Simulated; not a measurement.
**MoS2: carrier doping**

Consider MoS$_{2}$ (space group P6_3/mmc, No. 194; a = 3.1730 Å, c = 12.4366 Å; layered, stacked along the Cartesian z axis).

Carriers are added at fixed cell with a uniform background; the Fermi–Dirac width is that of 300 K.

Calculations: plane-wave PAW DFT at the r2SCAN+rVV10 level (unnamed code 500 eV), no spin-orbit coupling.

Notes on the quantities. Fermi level from band edge: Fermi level relative to the doped band's edge (positive inside the band; to 0.05 eV).

```json
[
 {"change": "undoped", "Fermi level from band edge": "–", "gap between the host's bands": "1.01 eV", "gap character": "indirect, Γ → K–Γ (47 % along)"},
 {"change": "electrons 5.0×10^21 cm⁻³", "Fermi level from band edge": "+0.35 eV", "gap between the host's bands": "0.98 eV", "gap character": "indirect, Γ → K–Γ (47 % along)"},
 {"change": "electrons 7.0×10^21 cm⁻³", "Fermi level from band edge": "+0.45 eV", "gap between the host's bands": "0.97 eV", "gap character": "indirect, Γ → K–Γ (47 % along)"},
 {"change": "electrons 1.0×10^22 cm⁻³", "Fermi level from band edge": "+0.60 eV", "gap between the host's bands": "0.95 eV", "gap character": "indirect, Γ → K–Γ (47 % along)"},
 {"change": "holes 5.0×10^21 cm⁻³", "Fermi level from band edge": "+0.90 eV", "gap between the host's bands": "0.99 eV", "gap character": "indirect, Γ → K"},
 {"change": "holes 7.0×10^21 cm⁻³", "Fermi level from band edge": "+1.05 eV", "gap between the host's bands": "0.98 eV", "gap character": "indirect, Γ → K"},
 {"change": "holes 1.0×10^22 cm⁻³", "Fermi level from band edge": "+1.15 eV", "gap between the host's bands": "0.97 eV", "gap character": "indirect, Γ → K"}
]
```

Charged cell with a jellium background: band edges are those of the host's band count, energies are not comparable with the neutral cell, and many-body gap narrowing is missing. Whether these cells are dynamically stable was not tested.
